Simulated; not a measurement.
BP (Imm2), r2SCAN with spin-orbit coupling, rigid bands: Condition of this run: uniaxial stress along [110] of -12 GPa (compression positive) (the target of the relaxation). band gap 0.94 eV, N_c = 2.45e19 cm⁻³ and N_v = 4.92e18 cm⁻³ at 300 K, conductivity masses along y (a = (0.04, 2.30, 2.24) Å; b = (2.30, 0.04, 2.24) Å; c = (2.34, 2.34, 0.00) Å) of 0.242 mₑ (electrons) and 0.305 mₑ (holes). Take k_BT = 0.02585 eV.

Problem. A film of it is 8 nm thick, with its normal along the direction named. Estimate the confinement energies in an infinite well.

Solution. ħ²π²/(2m t²) = 0.376 eV·nm²/(m/mₑ × t²) gives 24.3 meV for electrons and 19.3 meV for holes, so the gap would widen to about 0.98 eV. Finite barriers and nonparabolic bands lower this, and with several valleys or bands the heaviest mass along the normal sets the lowest level, not this average.

Problem. Find the intrinsic carrier density and the intrinsic Fermi level.

Solution. n_i = √(N_c N_v) exp(−E_g/2k_BT) = 1.10e19 × exp(−18.18) = 1.4e11 cm⁻³. The level lies (k_BT/2) ln(N_v/N_c) = -21 meV from mid-gap (positive towards the conduction band). Each 0.1 eV added to the gap lowers n_i by a factor of 6.9.

Problem. What built-in voltage has an abrupt junction with N_A = 1e17 and N_D = 1e18 cm⁻³, all dopants ionised?

Solution. V_bi = E_g/e − (k_BT/e) ln(N_c N_v/(N_A N_D)) = 0.94 − 0.02585 × 7.09 = 0.76 V. It follows the computed gap one for one.

Rigid, parabolic bands with the computed gap; masses take one relaxation time for all states. Geometry: cell and atoms relaxed with PBEsol.
